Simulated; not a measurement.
Start from CdS in the zinc blende structure (space group F-43m, No. 216; a = 5.927 Å). Axes: x, y, z lie along the cube axes.

Method: PBE (PAW, no SOC).

Free-standing slabs (2 atom(s) a layer) normal to [110] with 15 Å of vacuum; in-plane cell held at bulk.

One change was made to it. Results:

| quantity | base | after |
|---|---|---|
| gap character | – | indirect, U → Γ |
| band gap | 1.04 eV | 1.97 eV |
| shortest interatomic distance | 2.566 Å | 2.322 Å |

Problem. Which of these changes matches the shifts?
(A) 6 layers
(B) 1 layer
(C) 4 layers
(D) 7 layers
(E) 5 layers

Solution. B, 1 layer. For comparison, the band gap in the other runs: 5 layers gives 1.55 eV; 6 layers gives 1.48 eV; 4 layers gives 1.67 eV; 7 layers gives 1.42 eV.

Whether these cells are dynamically stable was not tested. Labels are those of the standard path for the cell's own space group.
